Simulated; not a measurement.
## Hypothetical P3_121 InSb: pressure series

Consider InSb (space group P3_121, No. 152; a = 4.587 Å, c = 10.023 Å; a hypothetical phase, not in the database extracts checked).

Cell and atoms are relaxed at each pressure.

Method: plane-wave PAW DFT at the PBEsol level (unnamed code 420 eV), spin-orbit coupling left out.

Computed cases, in order: pressure −2 GPa; pressure −1 GPa; 0 GPa (base); pressure 0.3 GPa; pressure 0.7 GPa; pressure 1.5 GPa; pressure 3 GPa; pressure 5 GPa; pressure 7.5 GPa; pressure 10 GPa.

### Question
Between which two neighbouring cases does the space group change?

### Answer
Between pressure 0.7 GPa (P3_121 (No. 152)) and pressure 1.5 GPa (R-3m (No. 166)). The whole series: pressure −2 GPa: P3_121 (No. 152); pressure −1 GPa: P3_121 (No. 152); 0 GPa (base): P3_121 (No. 152); pressure 0.3 GPa: P3_121 (No. 152); pressure 0.7 GPa: P3_121 (No. 152); pressure 1.5 GPa: R-3m (No. 166); pressure 3 GPa: R-3m (No. 166); pressure 5 GPa: R-3m (No. 166); pressure 7.5 GPa: R-3m (No. 166); pressure 10 GPa: R-3m (No. 166).

Load acts through the strain it causes; cell and atoms are relaxed under it. No phonon test of stability was made. No other phases were tried under pressure. The final runs are not spin-polarised. Along this pressure series the structure jumps between pressure 0.7 GPa and pressure 1.5 GPa; cells beyond that are another form of it.
